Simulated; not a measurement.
Start of a relaxation of zinc-blende InAs (1 1 0) on diamond (1 1 0) (film strained to the substrate, started from cuts of the bulks and a machine-learned relaxation; slabs C72 and As6In6, which can lie off the formulas), prepared with a machine-learned potential:

```yaml
crystal:
  lattice:
    - [6.18611, 0.00000, -0.00039]
    - [0.00000, 4.37424, -0.00060]
    - [-0.00182, -0.00397, 28.93895]
  atoms:
    - { symbol: C, position: [0.91626, 0.58062, 0.07892] }
    - { symbol: C, position: [0.24958, 0.24826, 0.07883] }
    - { symbol: C, position: [0.58311, 0.91447, 0.07906] }
    - { symbol: C, position: [0.00057, 0.24954, 0.07902] }
    - { symbol: C, position: [0.33372, 0.91609, 0.07881] }
    - { symbol: C, position: [0.66719, 0.58301, 0.07872] }
    - { symbol: C, position: [0.24383, 0.73041, 0.03919] }
    - { symbol: C, position: [0.57435, 0.40039, 0.03806] }
    - { symbol: C, position: [0.90900, 0.06735, 0.03937] }
    - { symbol: C, position: [0.34018, 0.43468, 0.03915] }
    - { symbol: C, position: [0.67464, 0.09676, 0.03917] }
    - { symbol: C, position: [0.00900, 0.76391, 0.03844] }
    - { symbol: C, position: [0.58357, 0.91591, 0.16726] }
    - { symbol: C, position: [0.91695, 0.58251, 0.16718] }
    - { symbol: C, position: [0.25043, 0.24932, 0.16724] }
    - { symbol: C, position: [0.66678, 0.58222, 0.16717] }
    - { symbol: C, position: [0.00019, 0.24882, 0.16727] }
    - { symbol: C, position: [0.33333, 0.91542, 0.16723] }
    - { symbol: C, position: [0.91723, 0.08326, 0.12364] }
    - { symbol: C, position: [0.25064, 0.74986, 0.12354] }
    - { symbol: C, position: [0.58398, 0.41675, 0.12340] }
    - { symbol: C, position: [0.99955, 0.74779, 0.12343] }
    - { symbol: C, position: [0.33293, 0.41475, 0.12355] }
    - { symbol: C, position: [0.66640, 0.08114, 0.12362] }
    - { symbol: C, position: [0.25045, 0.24900, 0.25442] }
    - { symbol: C, position: [0.58378, 0.91569, 0.25446] }
    - { symbol: C, position: [0.91710, 0.58237, 0.25443] }
    - { symbol: C, position: [0.33377, 0.91566, 0.25443] }
    - { symbol: C, position: [0.66710, 0.58234, 0.25444] }
    - { symbol: C, position: [0.00044, 0.24903, 0.25444] }
    - { symbol: C, position: [0.58366, 0.41571, 0.21081] }
    - { symbol: C, position: [0.91696, 0.08232, 0.21086] }
    - { symbol: C, position: [0.25026, 0.74898, 0.21083] }
    - { symbol: C, position: [0.66701, 0.08246, 0.21086] }
    - { symbol: C, position: [0.00031, 0.74909, 0.21082] }
    - { symbol: C, position: [0.33372, 0.41580, 0.21083] }
    - { symbol: C, position: [0.91724, 0.58211, 0.34167] }
    - { symbol: C, position: [0.25055, 0.24870, 0.34162] }
    - { symbol: C, position: [0.58392, 0.91545, 0.34172] }
    - { symbol: C, position: [0.00060, 0.24884, 0.34166] }
    - { symbol: C, position: [0.33394, 0.91548, 0.34163] }
    - { symbol: C, position: [0.66728, 0.58216, 0.34171] }
    - { symbol: C, position: [0.25054, 0.74890, 0.29803] }
    - { symbol: C, position: [0.58388, 0.41562, 0.29807] }
    - { symbol: C, position: [0.91719, 0.08227, 0.29806] }
    - { symbol: C, position: [0.33388, 0.41558, 0.29804] }
    - { symbol: C, position: [0.66719, 0.08226, 0.29810] }
    - { symbol: C, position: [0.00053, 0.74894, 0.29805] }
    - { symbol: C, position: [0.58455, 0.91589, 0.42916] }
    - { symbol: C, position: [0.91712, 0.58241, 0.42901] }
    - { symbol: C, position: [0.25108, 0.24882, 0.42888] }
    - { symbol: C, position: [0.66686, 0.58062, 0.42907] }
    - { symbol: C, position: [0.00015, 0.24819, 0.42894] }
    - { symbol: C, position: [0.33388, 0.91434, 0.42886] }
    - { symbol: C, position: [0.91738, 0.08226, 0.38529] }
    - { symbol: C, position: [0.25063, 0.74865, 0.38522] }
    - { symbol: C, position: [0.58405, 0.41542, 0.38535] }
    - { symbol: C, position: [0.00045, 0.74852, 0.38531] }
    - { symbol: C, position: [0.33387, 0.41503, 0.38524] }
    - { symbol: C, position: [0.66719, 0.08174, 0.38540] }
    - { symbol: C, position: [0.24481, 0.23626, 0.51366] }
    - { symbol: C, position: [0.57486, 0.89057, 0.51376] }
    - { symbol: C, position: [0.91418, 0.57236, 0.51572] }
    - { symbol: C, position: [0.33471, 0.91993, 0.51474] }
    - { symbol: C, position: [0.67322, 0.60239, 0.51385] }
    - { symbol: C, position: [0.00969, 0.26017, 0.51332] }
    - { symbol: C, position: [0.58564, 0.41459, 0.47393] }
    - { symbol: C, position: [0.91621, 0.08292, 0.47356] }
    - { symbol: C, position: [0.24901, 0.74561, 0.47259] }
    - { symbol: C, position: [0.66574, 0.08145, 0.47410] }
    - { symbol: C, position: [0.00085, 0.75053, 0.47275] }
    - { symbol: C, position: [0.33618, 0.41491, 0.47299] }
    - { symbol: As, position: [0.09686, 0.78575, 0.56828] }
    - { symbol: As, position: [0.64676, 0.27488, 0.65902] }
    - { symbol: As, position: [0.14507, 0.77675, 0.73480] }
    - { symbol: As, position: [0.64154, 0.27931, 0.80911] }
    - { symbol: As, position: [0.14049, 0.78892, 0.88482] }
    - { symbol: As, position: [0.64190, 0.29616, 0.95934] }
    - { symbol: In, position: [0.89902, 0.77496, 0.66018] }
    - { symbol: In, position: [0.36053, 0.32545, 0.59284] }
    - { symbol: In, position: [0.88866, 0.77826, 0.81002] }
    - { symbol: In, position: [0.39331, 0.27663, 0.73441] }
    - { symbol: In, position: [0.89480, 0.78494, 0.95922] }
    - { symbol: In, position: [0.39070, 0.28972, 0.88429] }
```

Computed with PBE (plane waves to 420 eV, PAW). Scalar-relativistic, without spin–orbit coupling; the runs are not spin-polarised. Its k-point mesh 4×5×1, Fermi–Dirac width 0.05 eV.

Held fixed: cell quantities a, b, gamma; free forces relaxed under 0.04 eV/Å.

Q: What does it relax into, and how much energy is released?

A: The energy falls by 3.167 eV, and the end has space group P1.

```yaml
crystal:
  lattice:
    - [6.18591, -0.00055, 0.04956]
    - [-0.00038, 4.37318, 0.09611]
    - [0.23183, 0.63575, 28.42233]
  atoms:
    - { symbol: C, position: [0.93226, 0.65646, 0.07510] }
    - { symbol: C, position: [0.26215, 0.31804, 0.07432] }
    - { symbol: C, position: [0.59825, 0.98798, 0.07531] }
    - { symbol: C, position: [0.01535, 0.32535, 0.07489] }
    - { symbol: C, position: [0.35185, 0.99589, 0.07485] }
    - { symbol: C, position: [0.68554, 0.66157, 0.07495] }
    - { symbol: C, position: [0.26291, 0.81828, 0.03572] }
    - { symbol: C, position: [0.59110, 0.48840, 0.03541] }
    - { symbol: C, position: [0.93249, 0.16406, 0.03253] }
    - { symbol: C, position: [0.36175, 0.52216, 0.03524] }
    - { symbol: C, position: [0.68554, 0.17364, 0.03248] }
    - { symbol: C, position: [0.02828, 0.84953, 0.03221] }
    - { symbol: C, position: [0.59242, 0.96475, 0.16438] }
    - { symbol: C, position: [0.92569, 0.63149, 0.16437] }
    - { symbol: C, position: [0.25889, 0.29793, 0.16432] }
    - { symbol: C, position: [0.67587, 0.63176, 0.16440] }
    - { symbol: C, position: [0.00906, 0.29850, 0.16436] }
    - { symbol: C, position: [0.34261, 0.96517, 0.16439] }
    - { symbol: C, position: [0.92893, 0.14466, 0.11996] }
    - { symbol: C, position: [0.26227, 0.81050, 0.12006] }
    - { symbol: C, position: [0.59531, 0.47674, 0.12004] }
    - { symbol: C, position: [0.01294, 0.81185, 0.11985] }
    - { symbol: C, position: [0.34569, 0.47829, 0.11984] }
    - { symbol: C, position: [0.67934, 0.14442, 0.11991] }
    - { symbol: C, position: [0.25242, 0.27252, 0.25329] }
    - { symbol: C, position: [0.58579, 0.93915, 0.25337] }
    - { symbol: C, position: [0.91909, 0.60583, 0.25333] }
    - { symbol: C, position: [0.33581, 0.93926, 0.25331] }
    - { symbol: C, position: [0.66914, 0.60588, 0.25336] }
    - { symbol: C, position: [0.00244, 0.27254, 0.25335] }
    - { symbol: C, position: [0.58901, 0.45190, 0.20889] }
    - { symbol: C, position: [0.92243, 0.11874, 0.20888] }
    - { symbol: C, position: [0.25573, 0.78533, 0.20887] }
    - { symbol: C, position: [0.67248, 0.11871, 0.20888] }
    - { symbol: C, position: [0.00578, 0.78550, 0.20885] }
    - { symbol: C, position: [0.33916, 0.45219, 0.20883] }
    - { symbol: C, position: [0.91243, 0.57995, 0.34226] }
    - { symbol: C, position: [0.24579, 0.24690, 0.34217] }
    - { symbol: C, position: [0.57914, 0.91342, 0.34240] }
    - { symbol: C, position: [0.99582, 0.24668, 0.34232] }
    - { symbol: C, position: [0.32924, 0.91372, 0.34218] }
    - { symbol: C, position: [0.66249, 0.58018, 0.34234] }
    - { symbol: C, position: [0.24915, 0.75971, 0.29775] }
    - { symbol: C, position: [0.58243, 0.42630, 0.29784] }
    - { symbol: C, position: [0.91575, 0.09288, 0.29784] }
    - { symbol: C, position: [0.33247, 0.42643, 0.29774] }
    - { symbol: C, position: [0.66584, 0.09303, 0.29788] }
    - { symbol: C, position: [0.99913, 0.75962, 0.29779] }
    - { symbol: C, position: [0.57247, 0.88803, 0.43173] }
    - { symbol: C, position: [0.90494, 0.55284, 0.43107] }
    - { symbol: C, position: [0.23978, 0.22170, 0.43096] }
    - { symbol: C, position: [0.65642, 0.55490, 0.43137] }
    - { symbol: C, position: [0.98883, 0.22009, 0.43142] }
    - { symbol: C, position: [0.32280, 0.88919, 0.43089] }
    - { symbol: C, position: [0.90901, 0.06652, 0.38689] }
    - { symbol: C, position: [0.24253, 0.73419, 0.38654] }
    - { symbol: C, position: [0.57571, 0.40067, 0.38687] }
    - { symbol: C, position: [0.99259, 0.73357, 0.38667] }
    - { symbol: C, position: [0.32582, 0.40099, 0.38656] }
    - { symbol: C, position: [0.65924, 0.06756, 0.38701] }
    - { symbol: C, position: [0.23731, 0.19814, 0.51785] }
    - { symbol: C, position: [0.55491, 0.85147, 0.52175] }
    - { symbol: C, position: [0.89742, 0.52222, 0.52107] }
    - { symbol: C, position: [0.31143, 0.86983, 0.51739] }
    - { symbol: C, position: [0.65216, 0.53780, 0.52091] }
    - { symbol: C, position: [0.99537, 0.19542, 0.52028] }
    - { symbol: C, position: [0.57158, 0.37719, 0.47628] }
    - { symbol: C, position: [0.90151, 0.03823, 0.47659] }
    - { symbol: C, position: [0.23322, 0.70589, 0.47491] }
    - { symbol: C, position: [0.65041, 0.04274, 0.47714] }
    - { symbol: C, position: [0.98530, 0.70395, 0.47520] }
    - { symbol: C, position: [0.32271, 0.37979, 0.47525] }
    - { symbol: As, position: [0.03858, 0.80449, 0.56656] }
    - { symbol: As, position: [0.63320, 0.22820, 0.66286] }
    - { symbol: As, position: [0.13241, 0.70182, 0.73686] }
    - { symbol: As, position: [0.62214, 0.17120, 0.81701] }
    - { symbol: As, position: [0.12517, 0.67114, 0.88782] }
    - { symbol: As, position: [0.64192, 0.04682, 0.96438] }
    - { symbol: In, position: [0.87881, 0.72911, 0.66252] }
    - { symbol: In, position: [0.50340, 0.22847, 0.57590] }
    - { symbol: In, position: [0.86743, 0.67135, 0.81350] }
    - { symbol: In, position: [0.37716, 0.20082, 0.74107] }
    - { symbol: In, position: [0.92495, 0.54822, 0.96922] }
    - { symbol: In, position: [0.36258, 0.17497, 0.89548] }
```
